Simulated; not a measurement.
## A computed series for Rb: response to strain

Start from Rb in the bcc (W type) structure (space group Im-3m, No. 229; a = 5.5713 Å; relaxed with 0.1 eV smearing).

Strains are applied to the cell and any free atomic positions relax.

Level of theory: Kohn–Sham DFT with the PBEsol functional, run with PAW and 420 eV plane waves, spin-orbit coupling left out.

Notes on the quantities. energy relative to the base: free energy F.

```tsv
case	volume per atom	energy relative to the base	pressure
base	86.46 Å³	0 meV/atom	0.0 GPa
isotropic strain −3.00 %	78.91 Å³	+6.9 meV/atom	0.3 GPa
isotropic strain −2.50 %	80.14 Å³	(withheld)	0.3 GPa
isotropic strain −2.00 %	81.38 Å³	(withheld)	(withheld)
isotropic strain −1.50 %	82.63 Å³	+1.7 meV/atom	0.1 GPa
isotropic strain −1.00 %	83.90 Å³	+0.7 meV/atom	0.1 GPa
isotropic strain −0.50 %	85.17 Å³	+0.2 meV/atom	0.0 GPa
isotropic strain +1.00 %	89.08 Å³	+0.7 meV/atom	-0.1 GPa
isotropic strain +2.50 %	93.11 Å³	+4.1 meV/atom	-0.2 GPa
isotropic strain +3.00 %	94.48 Å³	+5.8 meV/atom	-0.2 GPa
```

Q: Fill in the withheld entries from the trend.

A: 
- isotropic strain −2.50 %, energy relative to the base: +4.7 meV/atom
- isotropic strain −2.00 %, energy relative to the base: +3.0 meV/atom
- isotropic strain −2.00 %, pressure: 0.2 GPa

Stability against distortions was not tested. All final runs are without spin polarisation.
